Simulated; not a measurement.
Take BaTiO₃ in the cubic perovskite structure (space group Pm-3m, No. 221; a = 4.0192 Å) as the base. Axes: x, y, z lie along the cube axes.

Level of theory: plane-wave PAW DFT at the PBE level (unnamed code 420 eV), scalar-relativistic without spin-orbit coupling.

Before the change:

Band gap: 1.78 eV
Pressure: 0.0 kbar
Smallest direct gap: 1.90 eV

It is then changed as follows: tensor shear ε_xy = +2.00 % (engineering shear γ = 0.0400), atoms relaxed at fixed cell.

**Question.** Predict the new band gap, pressure and smallest direct gap.

**Answer.** The band gap falls by 0.107 eV to 1.68 eV; the pressure (mean of the normal stresses, compression positive) goes from zero to 1.5 kbar; the smallest direct gap falls by 0.198 eV to 1.71 eV.

The cells carry an imposed strain or load. Stability against distortions was not tested. The final runs are not spin-polarised. Many cubic perovskites are stable only at high temperature; tilts and polar distortions were not tested. This is not the structure that BaTiO3 has at room temperature and ambient pressure.
